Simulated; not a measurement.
The reference is LaAlO3 (space group R-3c, No. 167; a = 5.413 Å, c = 13.193 Å (hexagonal axes)). Axes: x lies along a and z along c of the hexagonal cell.

The values are results of PBE, PAW, 420 eV (no spin-orbit coupling), not measurements.

For the base:

| Property | Result |
|---|---|
| Pressure | 0.00 GPa |
| Valley order | Γ 4.02 eV; F (1/2, 0, 1/2) 4.51 eV |
| Shortest interatomic distance | 3.632 bohr |

The change: the symmetric strain tensor [-0.0256 0.0122 0.0057; 0.0122 0.0003 -0.0106; 0.0057 -0.0106 0.0038], atoms relaxed at fixed cell.

Question: What happens to the largest internal atomic displacement, pressure, valley order and shortest interatomic distance?

Answer: The largest internal atomic displacement comes out as 0.296 Å; the pressure (mean of the normal stresses, compression positive) goes from zero to 4.43 GPa; the valley order (the lowest conduction-band minima on the path, energy above the VBM, named in the base's zone) changes from Γ 4.02 eV; F (1/2, 0, 1/2) 4.51 eV to Γ 3.88 eV; F (1/2, 1/2, 0) 4.45 eV; F (1/2, 0, 1/2) 4.47 eV; F (0, 1/2, 1/2) 4.49 eV; the shortest interatomic distance drops by 0.0357 bohr, from 3.632 bohr to 3.597 bohr.

The levels and masses belong to the bands next to the band gap. Stability against distortions was not tested.
